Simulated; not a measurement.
## A computed series for CuAu: response to strain

Take CuAu (space group P4/mmm, No. 123; a = 2.869 Å, c = 3.645 Å; relaxed with 0.1 eV smearing) as the base. Axes: x, y, z lie along a, b, c of the conventional cell.

Strains are applied to the cell, with its other strains held at zero, and any free atomic positions relax.

Calculations: PBE/PAW, without spin-orbit coupling.

Candidates:
(a) uniaxial strain ε_zz = +3.00 %
(b) uniaxial strain ε_zz = +0.50 %
(c) uniaxial strain ε_zz = +2.00 %

Notes on the quantities. energy relative to the base: free energy F.

Problem. Order them by energy relative to the base, highest first, and estimate each energy in meV/atom.

Solution. (a) uniaxial strain ε_zz = +3.00 % (+6.0 meV/atom), (c) uniaxial strain ε_zz = +2.00 % (+2.7 meV/atom), (b) uniaxial strain ε_zz = +0.50 % (+0.2 meV/atom)

Stability against distortions was not tested. The final runs are not spin-polarised.
